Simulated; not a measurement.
Start from BAsO₄ (space group I-4, No. 82; a = 4.511 Å, c = 6.799 Å). Axes: x, y, z lie along a, b, c of the conventional cell.

One thing is altered: a pure shear with ε_xz = ε_zx = 0.0073, atoms relaxed at fixed cell.

Levels (PAW): PBEsol (420 eV, scalar-relativistic without spin-orbit coupling); PBEsol+SOC (420 eV, noncollinear with spin-orbit coupling).

The geometry is relaxed with PBEsol.

| Property | Value |
|---|---|
| PBEsol lowest conduction level above the VBM at special points | Γ 4.58 eV; Z 5.57 eV; R 5.58 eV; Y 5.61 eV |
| PBEsol gap character | indirect, Y → Γ |
| PBEsol pressure | 0.1 kbar |

With PBEsol+SOC at the same geometry, the lowest conduction level above the VBM at special points becomes Γ 4.58 eV; Z 5.58 eV; R 5.58 eV; Y 5.61 eV (PBEsol: Γ 4.58 eV; Z 5.57 eV; R 5.58 eV; Y 5.61 eV); the gap character remains indirect, Y → Γ; the pressure is nearly the same (0.0 kbar against 0.1 kbar with PBEsol).

Single points use the geometry relaxed with PBEsol. The spin-orbit shifts are approximate. The cells carry an imposed strain or load. No phonon test of stability was made. Labels are those of the standard path for the cell's own space group.
